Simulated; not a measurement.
**Planar faults of Tl**

In-plane lattice held at the perfect crystal's; energies per fault against the perfect crystal. Materials are held in the type named, stable or not.

Computed with PBE (plane waves to 420 eV, PAW). Spin–orbit coupling is left out; with an element this heavy it may shift fault energies as small as these.

| fault | layers in the cell | energy (mJ/m²) | excess height (Å) |
|---|---|---|---|
| extrinsic fault in 3C | 10 | -25 | -0.04 |
| E fault in 2H | 11 | 100 | +0.04 |
| I1 fault in 2H | 12 | 45 | +0.01 |
| I2 fault in 2H | 14 | 70 | +0.03 |
| intrinsic fault in 3C | 8 | [?] | -0.05 |
| twin boundary in 3C | 12 | -15 | -0.02 |

Problem. Complete the blanks.

Solution. 
- intrinsic fault in 3C, energy (mJ/m²): -45
